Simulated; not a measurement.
Rock-salt ZnSe (model structure) (like a known high-pressure phase): equilibrium lattice constant a by level of theory

No measured value is used here.

| level (code) | value (Å) |
|---|---|
| LDA | 5.213 |
| PBE | (withheld) |
| PBEsol | 5.270 |
| r²SCAN | 5.316 |

Question: Complete the blanks.

Answer: 
- PBE, value (Å): 5.368

The program's density-functional and Hartree–Fock values are scalar-relativistic unless marked +SOC, with PAW data made under PBE.

A model structure was made by putting elements into a prototype or built by hand; it is no filed structure, need not be a known phase, and can be a saddle point held by its symmetry.
